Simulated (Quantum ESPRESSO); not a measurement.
## Worked example: self-consistent single point of ZrOs (Pm-3m, 2 atoms in the cell) in Quantum ESPRESSO

Level of theory: LDA (PZ), GBRV 1.5 ultrasoft (LDA) pseudopotentials (plane waves; Quantum ESPRESSO).

This input was run:

```fortran
&control
    calculation = 'scf'
    outdir = './out'
    pseudo_dir = './'
    verbosity = 'high'
    tprnfor = .true.
    tstress = .true.
/
&system
    ibrav = 1
    A = 3.28631900
    nat = 2
    ntyp = 2
    ecutwfc = 40
    ecutrho = 320
    occupations = 'smearing'
    smearing = 'gauss'
    degauss = 0.0073499
/
&electrons
    conv_thr = 1.0e-11
/
ATOMIC_SPECIES
Zr    91.2240  zr_lda_v1.uspp.F.UPF
Os   190.2300  os_lda_v1.2.uspp.F.UPF
ATOMIC_POSITIONS crystal
Zr    0.50000000    0.50000000    0.50000000
Os    0.00000000    0.00000000    0.00000000
K_POINTS automatic
8 8 8  0 0 0
```

Log, with long lists cut:

```
     G-vector sticks info
     --------------------
     sticks:   dense  smooth     PW     G-vecs:    dense   smooth      PW
     Sum         973     489    161                23031     8217    1503

     bravais-lattice index     =            1
     lattice parameter (alat)  =       6.2102  a.u.
     unit-cell volume          =     239.5112 (a.u.)^3
     number of atoms/cell      =            2
     number of atomic types    =            2
     number of electrons       =        28.00
     number of Kohn-Sham states=           18
     kinetic-energy cutoff     =      40.0000  Ry
     charge density cutoff     =     320.0000  Ry
     scf convergence threshold =      1.0E-11
     mixing beta               =       0.7000
     number of iterations used =            8  plain     mixing
     Exchange-correlation= SLA  PZ   NOGX NOGC
                           (   1   1   0   0   0   0   0)

     crystal axes: (cart. coord. in units of alat)
               a(1) = (   1.000000   0.000000   0.000000 )
               a(2) = (   0.000000   1.000000   0.000000 )
               a(3) = (   0.000000   0.000000   1.000000 )

     reciprocal axes: (cart. coord. in units 2 pi/alat)
               b(1) = (  1.000000  0.000000  0.000000 )
               b(2) = (  0.000000  1.000000  0.000000 )
               b(3) = (  0.000000  0.000000  1.000000 )

     ./zr_lda_v1.uspp.F.UPF
     Pseudo is Ultrasoft + core correction, Zval = 12.0
     Using radial grid of  887 points,  6 beta functions with:
     Q(r) pseudized with  6 coefficients,  rinner =    1.200   1.200   1.200
                                                       1.200   1.200

     ./os_lda_v1.2.uspp.F.UPF
     Pseudo is Ultrasoft + core correction, Zval = 16.0
     Using radial grid of  983 points,  8 beta functions with:
     Q(r) pseudized with  8 coefficients,  rinner =    1.150   1.150   1.150
                                                       1.150   1.150   1.150
                                                       1.150

     atomic species   valence    mass     pseudopotential
     Zr               12.00    91.22400     Zr( 1.00)
     Os               16.00   190.23000     Os( 1.00)

     48 Sym. Ops., with inversion, found

     point group O_h (m-3m)
     there are 10 classes
   Cartesian axes

     site n.     atom                  positions (alat units)
         1        Zr     tau(   1) = (   0.5000000   0.5000000   0.5000000  )
         2        Os     tau(   2) = (   0.0000000   0.0000000   0.0000000  )

   Crystallographic axes

     site n.     atom                  positions (cryst. coord.)
         1        Zr     tau(   1) = (  0.5000000  0.5000000  0.5000000  )
         2        Os     tau(   2) = (  0.0000000  0.0000000  0.0000000  )

     number of k points=    35  Gaussian smearing, width (Ry)=  0.0073
                       cart. coord. in units 2pi/alat
        k(    1) = (   0.0000000   0.0000000   0.0000000), wk =   0.0039062
        k(    2) = (   0.0000000   0.0000000   0.1250000), wk =   0.0234375
        k(    3) = (   0.0000000   0.0000000   0.2500000), wk =   0.0234375
   [... 32 lines left out ...]

     Dense  grid:    23031 G-vectors     FFT dimensions: (  36,  36,  36)

     Smooth grid:     8217 G-vectors     FFT dimensions: (  25,  25,  25)

     Initial potential from superposition of free atoms

     starting charge      27.4982, renormalised to      28.0000

     negative rho (up, down):  2.187E-01 0.000E+00

     Self-consistent Calculation

     iteration #  1     ecut=    40.00 Ry     beta= 0.70
     Davidson diagonalization with overlap

---- Real-time Memory Report at c_bands before calling an iterative solver
           255 MiB given to the printing process from OS
            37 MiB allocation reported by mallinfo(arena+hblkhd)
------------------
     ethr =  1.00E-02,  avg # of iterations =  2.0

     Threshold (ethr) on eigenvalues was too large:
     Diagonalizing with lowered threshold

     Davidson diagonalization with overlap

---- Real-time Memory Report at c_bands before calling an iterative solver
           269 MiB given to the printing process from OS
            47 MiB allocation reported by mallinfo(arena+hblkhd)
------------------
     ethr =  5.01E-04,  avg # of iterations =  1.0

     negative rho (up, down):  2.173E-01 0.000E+00

     total energy              =    -298.11568508 Ry
     estimated scf accuracy    <       0.14836755 Ry

     iteration #  2     ecut=    40.00 Ry     beta= 0.70
     Davidson diagonalization with overlap

---- Real-time Memory Report at c_bands before calling an iterative solver
           270 MiB given to the printing process from OS
            48 MiB allocation reported by mallinfo(arena+hblkhd)
------------------
     ethr =  5.30E-04,  avg # of iterations =  2.0

     negative rho (up, down):  2.166E-01 0.000E+00

     total energy              =    -298.14841460 Ry
     estimated scf accuracy    <       0.01029201 Ry

     iteration #  3     ecut=    40.00 Ry     beta= 0.70
     Davidson diagonalization with overlap

---- Real-time Memory Report at c_bands before calling an iterative solver
           270 MiB given to the printing process from OS
            48 MiB allocation reported by mallinfo(arena+hblkhd)
------------------
     ethr =  3.68E-05,  avg # of iterations =  3.7

     negative rho (up, down):  2.174E-01 0.000E+00

     total energy              =    -298.14780975 Ry
     estimated scf accuracy    <       0.02878273 Ry

   [... 5 blocks of this kind left out ...]

     iteration #  9     ecut=    40.00 Ry     beta= 0.70
     Davidson diagonalization with overlap

---- Real-time Memory Report at c_bands before calling an iterative solver
           272 MiB given to the printing process from OS
            50 MiB allocation reported by mallinfo(arena+hblkhd)
------------------
     ethr =  1.30E-12,  avg # of iterations =  4.3

     negative rho (up, down):  2.172E-01 0.000E+00

     total energy              =    -298.15204367 Ry
     estimated scf accuracy    <          3.7E-10 Ry

     iteration # 10     ecut=    40.00 Ry     beta= 0.70
     Davidson diagonalization with overlap

---- Real-time Memory Report at c_bands before calling an iterative solver
           272 MiB given to the printing process from OS
            50 MiB allocation reported by mallinfo(arena+hblkhd)
------------------
     ethr =  1.30E-12,  avg # of iterations =  2.1

     negative rho (up, down):  2.172E-01 0.000E+00

     End of self-consistent calculation

          k = 0.0000 0.0000 0.0000 (  1021 PWs)   bands (ev):

   -66.7432 -29.3119 -26.0319 -26.0319 -26.0319  -7.2248  -7.2248  -7.2248
    11.4402  14.2825  14.2825  17.7775  17.7775  17.7775  21.4011  21.4011
    24.4049  24.4049

     occupation numbers
     1.0000   1.0000   1.0000   1.0000   1.0000   1.0000   1.0000   1.0000
     1.0000   1.0000   1.0000   1.0000   1.0000   1.0000   0.0000   0.0000
     0.0000   0.0000

          k = 0.0000 0.0000 0.1250 (  1013 PWs)   bands (ev):

   -66.7429 -29.3095 -26.0383 -26.0308 -26.0308  -7.2997  -7.2227  -7.2227
    11.7723  14.4367  14.5398  17.7406  17.7406  17.8796  20.9882  21.5358
    23.2857  23.2857

     occupation numbers
     1.0000   1.0000   1.0000   1.0000   1.0000   1.0000   1.0000   1.0000
     1.0000   1.0000   1.0000   1.0000   1.0000   1.0000   0.0000   0.0000
     0.0000   0.0000

   [... 33 blocks of this kind left out ...]

     the Fermi energy is    19.4376 ev

!    total energy              =    -298.15204367 Ry
     estimated scf accuracy    <          7.5E-12 Ry
     smearing contrib. (-TS)   =      -0.00026694 Ry
     internal energy E=F+TS    =    -298.15177673 Ry

     The total energy is F=E-TS. E is the sum of the following terms:
     one-electron contribution =     -51.21113309 Ry
     hartree contribution      =      40.36971332 Ry
     xc contribution           =     -54.97445079 Ry
     ewald contribution        =    -232.33590617 Ry

     convergence has been achieved in  10 iterations

     negative rho (up, down):  2.172E-01 0.000E+00

     Forces acting on atoms (cartesian axes, Ry/au):

     atom    1 type  1   force =     0.00000000    0.00000000    0.00000000
     atom    2 type  2   force =     0.00000000    0.00000000    0.00000000

     Total force =     0.000000     Total SCF correction =     0.000000

     negative rho (up, down):  2.172E-01 0.000E+00
          total   stress  (Ry/bohr**3)                   (kbar)     P=     -119.32
  -0.00081114   0.00000000   0.00000000         -119.32        0.00        0.00
   0.00000000  -0.00081114   0.00000000            0.00     -119.32        0.00
   0.00000000   0.00000000  -0.00081114            0.00        0.00     -119.32

   JOB DONE.
```

The run converged in 10 iterations.

The starting cell comes from a database of computed structures (which also holds hypothetical and non-ambient phases and stackings), without a prior relaxation at this level. Its lattice was rescaled by up to half a per cent. Spin polarisation is off. With a pressure of about -12 GPa the cell is away from its equilibrium volume at this level.

Cost on one core of a shared machine: roughly 40 s.
